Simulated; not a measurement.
## (Ge)12/(AlAs)4 zinc blende (110) superlattice on GaAs (the substrate's cell is 0.1 % off cubic on its mesh, so the two in-plane strains differ)

A (110) superlattice of 12 layers of Ge and 4 of AlAs (Ge in the diamond structure, AlAs in zinc blende), in-plane lattice that of GaAs; the cell holds Ge24Al4As4; the substrate's cell, relaxed on its own mesh, departs from cubic by 0.1 %.

Calculation: PBE (plane waves to 420 eV, PAW). No spin–orbit coupling; PBE gaps are too small against experiment. Its k-point mesh 8×6×1, Fermi–Dirac width 0.01 eV.

| Property | Result |
|---|---|
| period | 32.62 Å |
| in-plane lattice vector | 4.064 Å |
| strain of bulk Ge held on this lattice, in plane and along the normal | -0.24 and -0.34 %, then +0.22 % |
| strain of bulk AlAs held on this lattice, in plane and along the normal | +0.33 and +0.23 %, then -0.15 % |
| PBE gap of the superlattice over the mesh and listed points off it | under 0.05 eV, a closing that PBE's small gaps can cause |

```xyz
32
Lattice="4.0642 0.0000 0.0000 0.0000 5.7418 0.0000 0.0000 0.0000 32.6207" Properties=species:S:1:pos:R:3 pbc="T T T"
Ge     0.0000     0.0215     0.0669
Ge     2.0321     1.4557    -0.0226
Ge     2.0321     2.8106     2.0613
Ge     0.0000     4.2499     2.0526
Ge     0.0000    -0.0445     4.0885
Ge     2.0321     1.3940     4.1044
Ge     2.0321     2.8259     6.1415
Ge     0.0000     4.2651     6.1313
Ge     0.0000    -0.0445     8.1735
Ge     2.0321     1.3950     8.1804
Ge     2.0321     2.8263    10.2206
Ge     0.0000     4.2660    10.2148
Ge     0.0000    -0.0446    12.2558
Ge     2.0321     1.3951    12.2616
Ge     2.0321     2.8264    14.3029
Ge     0.0000     4.2659    14.2960
Ge     0.0000    -0.0449    16.3349
Ge     2.0321     1.3942    16.3451
Ge     2.0321     2.8263    18.3879
Ge     0.0000     4.2649    18.3720
Ge     0.0000    -0.0603    20.4151
Ge     2.0321     1.3790    20.4238
Ge     2.0321     2.8924    22.4096
Ge     0.0000     4.3266    22.4990
Al     0.0000     0.0816    24.5018
As     2.0321     1.5259    24.5113
Al     2.0321     2.9976    26.5227
As     0.0000     4.4245    26.5579
Al     0.0000     0.1267    28.5744
As     2.0321     1.5536    28.5392
Al     2.0321     2.9525    30.5953
As     0.0000     4.3968    30.5858
```
